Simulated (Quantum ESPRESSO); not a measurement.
Input and output of a self-consistent single point for PdF3 (R-3c, 8 atoms in the cell) (Quantum ESPRESSO).

Method: PBEsol, GBRV 1.5 ultrasoft (PBESOL) pseudopotentials (plane waves; Quantum ESPRESSO).

```yaml
crystal:
  lattice:
    - [2.50435, 1.44589, 4.70591]
    - [-2.50435, 1.44589, 4.70591]
    - [0.00000, -2.89177, 4.70591]
  atoms:
    - { symbol: F, position: [0.41700, 0.08300, 0.75000] }
    - { symbol: F, position: [0.75000, 0.41700, 0.08300] }
    - { symbol: F, position: [0.08300, 0.75000, 0.41700] }
    - { symbol: F, position: [0.58300, 0.91700, 0.25000] }
    - { symbol: F, position: [0.25000, 0.58300, 0.91700] }
    - { symbol: F, position: [0.91700, 0.25000, 0.58300] }
    - { symbol: Pd, position: [0.50000, 0.50000, 0.50000] }
    - { symbol: Pd, position: [0.00000, 0.00000, 0.00000] }
```

Reference input (self-consistent single point, DFT, PBEsol, plane waves, GBRV 1.5 ultrasoft (PBESOL) pseudopotentials): ecutwfc = 40 Ry; ecutrho = 320 Ry; occupations = smearing; smearing = methfessel-paxton; degauss = 0.019992 Ry; potentials = {F: f_pbesol_v1.4.uspp.F.UPF, Pd: pd_pbesol_v1.4.uspp.F.UPF}; K_POINTS = automatic 7 7 7 0 0 0; conv_thr = 1e-09 Ry. This run's input differs from it in these lines:

```diff
@@ -17,3 +17,3 @@
    smearing = 'methfessel-paxton'
-   degauss = 0.019992
+   degauss = 0.000146997
 /
```

Log, with long lists cut:

```
     Self-consistent Calculation

     iteration #  1     ecut=    40.00 Ry     beta= 0.70

---- Real-time Memory Report at c_bands before calling an iterative solver
           259 MiB given to the printing process from OS
           135 MiB allocation reported by mallinfo(arena+hblkhd)
------------------

     negative rho (up, down):  1.497E-01 0.000E+00

     WARNING: integrated charge=    73.99505479, expected=    74.00000000

     total energy              =    -685.88040687 Ry
     estimated scf accuracy    <       4.06987310 Ry

     iteration #  2     ecut=    40.00 Ry     beta= 0.70

   [... lines left out ...]
           374 MiB given to the printing process from OS
           171 MiB allocation reported by mallinfo(arena+hblkhd)
------------------

     negative rho (up, down):  1.571E-01 0.000E+00

     total energy              =    -688.11724460 Ry
     estimated scf accuracy    <          3.1E-09 Ry

     iteration # 10     ecut=    40.00 Ry     beta= 0.70

---- Real-time Memory Report at c_bands before calling an iterative solver
           374 MiB given to the printing process from OS
           172 MiB allocation reported by mallinfo(arena+hblkhd)
------------------

     negative rho (up, down):  1.571E-01 0.000E+00
     End of self-consistent calculation

     the Fermi energy is     5.4633 ev

!    total energy              =    -688.11724460 Ry
     estimated scf accuracy    <          1.9E-10 Ry
     smearing contrib. (-TS)   =      -0.00000103 Ry
     internal energy E=F+TS    =    -688.11724356 Ry

     convergence has been achieved in  10 iterations

     negative rho (up, down):  1.571E-01 0.000E+00

     Forces acting on atoms (cartesian axes, Ry/au):

     atom    1 type  1   force =    -0.01736561    0.00000000    0.00000000
     atom    2 type  1   force =     0.00868280   -0.01503906    0.00000000
     atom    3 type  1   force =     0.00868280    0.01503906    0.00000000
     atom    4 type  1   force =     0.01736561    0.00000000    0.00000000
     atom    5 type  1   force =    -0.00868280    0.01503906    0.00000000
   [... lines left out ...]
     Total force =     0.042537     Total SCF correction =     0.000013
   [... lines left out ...]

     negative rho (up, down):  1.571E-01 0.000E+00
          total   stress  (Ry/bohr**3)                   (kbar)     P=      -45.73
  -0.00034283   0.00000000   0.00000000          -50.43        0.00        0.00
   0.00000000  -0.00034283   0.00000000            0.00      -50.43        0.00
   0.00000000   0.00000000  -0.00024704            0.00        0.00      -36.34

   JOB DONE.
```

The run converged in 10 iterations. Against the reference run the free energy goes up by 1.2 meV/atom, the pressure moves little (-4.49 to -4.57 GPa) and the largest force goes from 0.432 to 0.446 eV/Å. The full log also holds: “WARNING: integrated charge=    73.99505479, expected=    74.00000000”. The full log also holds: “WARNING: integrated charge=    73.99627279, expected=    74.00000000”.

The starting cell comes from a database of published, mostly measured structures (it also holds non-ambient and calculated ones), without a prior relaxation at this level. Spin polarisation is off, though real PdF3 holds Pd(II) ions with unpaired electrons beside Pd(IV) ions. This R-3c cell makes all Pd sites equivalent, so it is an averaged structure without that charge order. The non-magnetic state run here is not expected to be the ground state, and its forces and pressure belong to that state and structure only. The narrow smearing was run on the same 7 7 7 mesh as the wide one, without a denser mesh to compare, so the small changes can hold k-mesh error as well as the effect of the width. With a pressure of about -5 GPa the cell is away from its equilibrium volume at this level.

Cost on one core of a shared machine: roughly 70 s.
